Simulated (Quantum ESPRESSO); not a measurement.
A working Quantum ESPRESSO input for GeSb₂Te₄ (R-3m, 7 atoms in the cell) (DFT, revPBE, plane waves, PSlibrary ultrasoft (PBE) pseudopotentials):

```fortran
&control
    calculation = 'scf'
    outdir = './tmp/'
    pseudo_dir = './'
    tprnfor = .true.
    tstress = .true.
/
&system
    ibrav = 0
    nat = 7
    ntyp = 3
    ecutwfc = 40
    ecutrho = 240
    occupations = 'smearing'
    smearing = 'marzari-vanderbilt'
    degauss = 0.019992
    input_dft = 'revpbe'
/
&electrons
    conv_thr = 1.0d-10
/
ATOMIC_SPECIES
Ge    72.6300  Ge.pbe-n-rrkjus_psl.1.0.0.UPF
Sb   121.7600  Sb.pbe-n-rrkjus_psl.1.0.0.UPF
Te   127.6000  Te.pbe-n-rrkjus_psl.1.0.0.UPF
ATOMIC_POSITIONS crystal
Ge    0.0000000000    0.0000000000    0.0000000000
Sb    0.4273000000    0.4273000000    0.4273000000
Sb    0.5727000000    0.5727000000    0.5727000000
Te    0.1327000000    0.1327000000    0.1327000000
Te    0.8673000000    0.8673000000    0.8673000000
Te    0.2898000000    0.2898000000    0.2898000000
Te    0.7102000000    0.7102000000    0.7102000000
K_POINTS automatic
4 4 4  1 1 1
CELL_PARAMETERS bohr
   3.9942200655     2.3060640300    26.0045212010
  -3.9942200655     2.3060640300    26.0045212010
   0.0000000000    -4.6121280600    26.0045212010
```

The run converged in 16 iterations: free energy E − TS -2255.7576 eV; Fermi level (on the code's own zero) 6.75 eV; pressure 3.35 GPa; largest force (vector length) 0.922 eV/Å. Each of these slips is then made, one at a time:

(1)
```diff
     input_dft = 'revpbe'
-/
 &electrons
```

(2)
```diff
-    degauss = 0.019992
+    degauss = 0.272
```

Problem. What happens in each case?

Solution. 
(1) A namelist without its closing slash. The program stopped before any SCF iteration.
```
Error in routine  read_namelists (1):
bad line in namelist &system: "&electrons" (error could be in the previous line)
```

(2) An energy in the wrong unit. The run converged in 27 iterations without an error; against the sound input the free energy rises by 287 meV/atom, the pressure stays near 3.33 GPa while the zz stress (positive for compression) goes from 2.55 to 2.92 GPa and the largest force goes from 0.922 to 0.872 eV/Å. Both runs keep 23 bands for 38 electrons, too few for so wide a smearing, so these shifts also depend on the band count. The full log also holds: “c_bands:  1 eigenvalues not converged” and “c_bands:  2 eigenvalues not converged”.

The starting cell was generated: these elements placed on a structure prototype, without a prior relaxation; it need not be a known phase or ordering of this composition. Its lattice was rescaled by a random factor within 2.5 % of one. Spin-orbit coupling is off. In the base run, with a pressure of about 3 GPa the cell is away from its equilibrium volume at this level. The run gives no clean gap (levels at the Fermi energy touch, overlap or are partly filled at this smearing), which alone does not show that the compound is a metal. Without a gap this mesh is coarse (it stands for a supercell whose shortest vector is 17 Å).

Left out of this page: 3 runs of the series outside the window shown, repeating another row's setting, or not comparable.
